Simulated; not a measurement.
Cost and result by functional for the adsorption energy of F on the 1x1 (101) (indexed on the two-atom tetragonal cell) surface of TiAl (cut with top plane Al + Ti), one in a 2x1 cell, started at the site 'top Al', in the program (plane waves, PAW). Single points on the PBE structure, on one kind of machine; costs are rough ratios of the slab run's core time (references not counted) to the cheapest single point. r2SCAN's cost holds its higher cutoff (500 against 420 eV). The yardstick is r2SCAN, the highest level run here, not a measurement.

Set-up: 17 atoms, 7.1 Å thick at the start under the adsorbate (thin: gaps and levels are the slab's own); mesh 5x6x1; 0.1 eV smearing; dipole correction on; 8 atoms held, the rest relaxed; held to the start's symmetry, so lower structures may exist; no spin, no spin-orbit, no U, no dispersion correction. At the end it is bonded to Al + 2 Ti. In PBE it is, or lies within 0.03 eV of, the lowest of the starts that converged. These notes are the PBE run's. Adsorption energies are against ½ F2(g). A negative adsorption energy means that the adsorbate is more stable on the surface than in its reference.

| functional | relative cost | adsorption energy (eV) | less r2SCAN (eV) |
|---|---|---|---|
| RPBE | 1 | -4.59 | 0.63 |
| r2SCAN | 2 | -5.21 | 0.00 |
| PBE (the relaxed run's value) | – | -4.82 | 0.40 |

Of the other levels, PBE lies closest to r2SCAN (0.40 eV) and RPBE furthest (0.63 eV). Differences are of unrounded values. Closeness to the yardstick is no proof of accuracy.

The program is a code for electronic structure.
